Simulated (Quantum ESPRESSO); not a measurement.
# Refining one setting for PbI2 (P-3m1, 3 atoms in the cell)

```xyz
3
Lattice="4.7266 0.0000 0.0000 -2.3633 4.0934 0.0000 0.0000 0.0000 7.4363" Properties=species:S:1:pos:R:3 pbc="T T T"
Pb     0.0000     0.0000     0.0000
I      2.3633     1.3645     5.5099
I      0.0000     2.7289     1.9264
```

Method: PBEsol, PseudoDojo standard norm-conserving (PBESOL) pseudopotentials (plane waves; Quantum ESPRESSO 7.5).

The starting cell comes from a database of computed structures (which also holds hypothetical and non-ambient phases and stackings), without a prior relaxation at this level. Its lattice was rescaled by a random factor within 2.5 % of one. Spin-orbit coupling is off.

Held fixed: ecutwfc = 70 Ry; occupations = smearing; smearing = fermi-dirac; degauss = 0.0036749 Ry; potentials = {Pb: Pb.upf, I: I.upf}; conv_thr = 1e-10 Ry; mixing_beta = 0.5.

The k-point mesh was refined from run 1 to run 10; energies are per atom, relative to the last run.

| run | ΔF (meV/atom) | pressure (GPa) | largest force (eV/Å) | gap on the mesh (eV) | k-points | plane waves |
|---|---|---|---|---|---|---|
| 1 | 1881.3 | 8.21 | 0.294 | – | 1 | 9607 |
| 2 | 63.1 | -1.95 | 0.655 | – | 2 | 9628 |
| 3 | 4.5 | -2.36 | 0.504 | 2.271 | 6 | 9648 |
| 4 | 1.91 | -2.36 | 0.482 | 2.272 | 8 | 9636 |
| 5 | 0.51 | -2.37 | 0.482 | 2.379 | 12 | 9618 |
| 6 | 0.12 | -2.38 | 0.484 | 2.356 | 17 | 9648 |
| 7 | 0.03 | -2.38 | 0.485 | 2.273 | 28 | 9642 |
| 8 | 0.01 | -2.38 | 0.485 | 2.316 | 40 | 9628 |
| 9 | 0.00 | -2.38 | 0.485 | 2.312 | 50 | 9654 |
| 10 | 0.00 | -2.38 | 0.485 | 2.273 | 84 | 9634 |

From run 1 to run 10, K_POINTS was automatic 1 1 1 0 0 0, automatic 2 2 1 0 0 0, automatic 3 3 2 0 0 0, automatic 4 4 2 0 0 0, automatic 5 5 3 0 0 0, automatic 6 6 3 0 0 0, automatic 7 7 4 0 0 0, automatic 8 8 5 0 0 0, automatic 9 9 5 0 0 0, automatic 11 11 6 0 0 0.
